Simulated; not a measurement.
```
Pt
1.0
    2.78316     0.00000     0.00000
   -1.39158     2.41029     0.00000
    0.00000     0.00000    14.06921
Pt
6
Direct
  0.00000   0.00000   0.00000
  0.66667   0.33333   0.16595
  0.33333   0.66667   0.33195
  0.66667   0.33333   0.50000
  0.33333   0.66667   0.66805
  0.66667   0.33333   0.83405
```

Level of theory: PBE (plane waves to 420 eV, PAW). Scalar-relativistic, without spin–orbit coupling. Its k-point mesh 27×27×8, Fermi–Dirac width 0.1 eV.

**Question.** Which polytype is this, and how does it compare with the cubic form?

**Answer.** Pt 6H (hchhhc), stacking ACBCBC, hexagonality 67 %, space group P-6m2 (a stacking that need not occur in nature); +41 meV/atom against 3C, layer spacing over a = 0.8425 (ideal 0.8165).
